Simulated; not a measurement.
## Ba2ScCuO4 (space group P4/mmm, No. 123; a cell from a computed database, its experimental status unchecked)

```cif
data_Ba2CuO4Sc
_chemical_formula_sum 'Ba2 Sc1 Cu1 O4'
_space_group_name_H-M_alt 'P 1'
_space_group_IT_number 1
_cell_length_a 4.13208
_cell_length_b 4.13208
_cell_length_c 7.95676
_cell_angle_alpha 90.000
_cell_angle_beta 90.000
_cell_angle_gamma 90.000
loop_
_space_group_symop_operation_xyz
  'x, y, z'
loop_
_atom_site_label
_atom_site_type_symbol
_atom_site_fract_x
_atom_site_fract_y
_atom_site_fract_z
_atom_site_occupancy
Ba1 Ba 0.50000 0.50000 0.76750 1
Ba2 Ba 0.50000 0.50000 0.23250 1
Sc1 Sc 0.00000 0.00000 0.00000 1
Cu1 Cu 0.00000 0.00000 0.50000 1
O1 O 0.00000 0.50000 0.00000 1
O2 O 0.50000 0.00000 0.00000 1
O3 O 0.00000 0.00000 0.72441 1
O4 O 0.00000 0.00000 0.27559 1
```

Computed with r2SCAN, no spin-orbit coupling. Γ-centred 8×8×4 mesh, Fermi–Dirac width 0.05 eV.

The volume per atom comes out as 16.98 Å³. The density is 5.47 g/cm³ and the band gap is 2.37 eV, indirect, Z → X. The total energy comes out as -2873.385 eV/atom (σ→0; compares only within this code and set-up).

Stability against distortions was not tested. No Hubbard U is applied. The final runs are not spin-polarised.
